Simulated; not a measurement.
Start of a relaxation of ZrB2(0001), Zr-ended-slab on MoS2 (a run towards one local minimum of the spacing) (MoS2 trigonal-prismatic (1H); facing atoms over hollows or bridges; layers strained to one cell):

```
CELL_PARAMETERS angstrom
      3.15398     0.00000     0.00000
     -1.57699     2.73143     0.00000
      0.00000     0.00000    30.56000
ATOMIC_POSITIONS crystal
  S  0.66667 0.33333 0.29450
  Mo 0.33333 0.66667 0.34555
  S  0.66667 0.33333 0.39660
  Zr 0.33333 0.66667 0.47513
  Zr 0.33333 0.66667 0.59031
  Zr 0.33333 0.66667 0.70550
  B  0.00000 0.00000 0.53272
  B  0.66667 0.33333 0.53272
  B  0.00000 0.00000 0.64791
  B  0.66667 0.33333 0.64791
```

These are PBE+D3(BJ) (plane waves to 420 eV, PAW) values and carry that method's errors. Scalar-relativistic, without spin–orbit coupling; the runs are not spin-polarised. Its k-point mesh 15×15×1, Fermi–Dirac width 0.05 eV. A dipole correction is on.

Held fixed: the whole cell; x and y of atoms 6, 9 are held; free forces relaxed under 0.012 eV/Å.

**Question.** What does it relax into, and how much energy is released?

**Answer.** The energy falls by 0.600 eV, and the end has space group P3m1, which the start had and the run cannot lower; the largest move of an atom within the cell is 0.465 Å (S3).

```
CELL_PARAMETERS angstrom
      3.15398     0.00000     0.00000
     -1.57699     2.73143     0.00000
      0.00000     0.00000    30.56000
ATOMIC_POSITIONS crystal
  S  0.66667 0.33333 0.30639
  Mo 0.33333 0.66667 0.35723
  S  0.66667 0.33333 0.41181
  Zr 0.33333 0.66667 0.47110
  Zr 0.33333 0.66667 0.58468
  Zr 0.33333 0.66667 0.69771
  B  0.00000 0.00000 0.52746
  B  0.66667 0.33333 0.52751
  B  0.00000 0.00000 0.64251
  B  0.66667 0.33333 0.64244
```
